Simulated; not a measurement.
## Effect of uniaxial strain ε_zz = +2.50 % on CdF2

Consider CdF2 in the fluorite structure (space group Fm-3m, No. 225; a = 5.384 Å). Axes: x, y, z lie along the cube axes.

One thing is altered: the cell is stretched by 2.50 % along z with no lateral relaxation, atoms relaxed at fixed cell.

Calculations: PBEsol (PAW, without spin-orbit coupling). Γ-centred 11×11×11 mesh, Fermi–Dirac width 0.05 eV.

```json
[
 {"quantity": "space group", "base": "Fm-3m (No. 225)", "changed": "I4/mmm (No. 139)", "shift": "–"},
 {"quantity": "shortest interatomic distance", "base": "2.331 Å", "changed": "2.351 Å", "shift": "+0.020 Å"},
 {"quantity": "energy relative to the base (free energy F)", "base": "0 meV/atom", "changed": "+4.4 meV/atom", "shift": "+4.4 meV/atom"},
 {"quantity": "pressure (mean of the normal stresses, compression positive)", "base": "0.0 kbar", "changed": "-25.3 kbar", "shift": "-25.23 kbar"},
 {"quantity": "band gap", "base": "2.94 eV", "changed": "2.83 eV", "shift": "-0.11 eV"},
 {"quantity": "gap character", "base": "–", "changed": "indirect, P → Γ", "shift": "–"},
 {"quantity": "smallest direct gap", "base": "3.43 eV", "changed": "3.32 eV", "shift": "-0.105 eV"},
 {"quantity": "electron mass", "base": "0.37 mₑ (at Γ)", "changed": "0.37 mₑ (at Γ)", "shift": "–"},
 {"quantity": "stress (xx, yy, zz, yz, xz, xy; compression positive)", "base": "–", "changed": "(-1.63, -1.63, -4.32, 0.00, 0.00, 0.00) GPa", "shift": "–"}
]
```

Masses are band curvatures over ±0.01 Å⁻¹ around the edge. No phonon test of stability was made. Labels are those of the standard path for the cell's own space group.
